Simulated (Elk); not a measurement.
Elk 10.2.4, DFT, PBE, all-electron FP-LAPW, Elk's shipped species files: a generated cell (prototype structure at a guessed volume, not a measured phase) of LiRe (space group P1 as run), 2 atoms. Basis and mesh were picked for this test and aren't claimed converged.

```json
{
 "cell": "3.16, 3.16, 3.16 Å; 90, 90, 90°",
 "task": "ground state",
 "xctype": "20",
 "swidth": "0.004 Hartree",
 "k mesh (ngridk)": "7×7×7",
 "maxscl": "100",
 "rgkmax": "7 (default)",
 "empty states an atom (nempty)": "4 (default)",
 "epspot (Hartree)": "1e-06 (default)",
 "epsengy (Hartree)": "0.0001 (default)",
 "k-points after symmetry": "343",
 "largest_matrix_size": "145",
 "valence_states": "24"
}
```

Settings of this run: mixtype = 3, mixsdb = 5, broydpm = [0.05, 0.15], tefvit = false; 4 threads, 1 BLAS thread.

```
loop  total energy (Hartree)  RMS change in potential
----  ----------------------  -----------------------
1             -16709.7780191                        -
2             -16709.8658073              18.40980403
3             -16727.3301501              13.80672990
4             -16731.0939092              11.99431484
5             -16730.0280860              9.553635918
6             -16724.7108498              4.135399927
7             -16722.7740358             0.2150199408
8             -16721.6682169             0.1413833973
9             -16721.8213711             0.1179199234
10            -16725.1546824         0.5111316901E-01
11            -16726.8912712         0.2784231588E-01
12            -16726.6896127         0.2181223501E-01
13            -16725.5925524         0.1752887124E-02
14            -16725.5616059         0.1584380721E-02
…                          …                        …
21            -16725.5746366         0.2149328701E-03
22            -16725.5760593         0.1971310902E-03
23            -16725.5784015         0.1307696529E-03
24            -16725.5801939         0.5977271598E-04
25            -16725.5808342         0.3732655146E-04
26            -16725.5810308         0.3705789776E-04
27            -16725.5812321         0.4053724086E-04
28            -16725.5809481         0.4062172110E-04
…                          …                        …
33            -16725.5798366         0.6529364004E-05
34            -16725.5796001         0.2936000445E-05
35            -16725.5795375         0.2601243345E-05
36            -16725.5794681         0.1699695376E-05
37            -16725.5794590         0.1321214720E-05
38            -16725.5794774         0.1090059373E-05
39            -16725.5794846         0.8015082937E-06
40            -16725.5794776                        -
```

It converged after 40 self-consistent loops.

**Question.** The cycle is slow. Which setting should be changed?

**Answer.** One answer among several that fit: broydpm = [0.7, 0.15] (16 self-consistent loops) or broydpm = [0.4, 0.15] (default) (18 self-consistent loops) or broydpm = [0.4, 0.01] (18 self-consistent loops) or broydpm = [0.4, 0.5] (19 self-consistent loops), all else kept. The other changes of this size gave: broydpm = [0.2, 0.15] (23); broydpm = [0.1, 0.15] (35). The first change moves the result by: energy 0.037 meV/atom. Counts are of single runs.
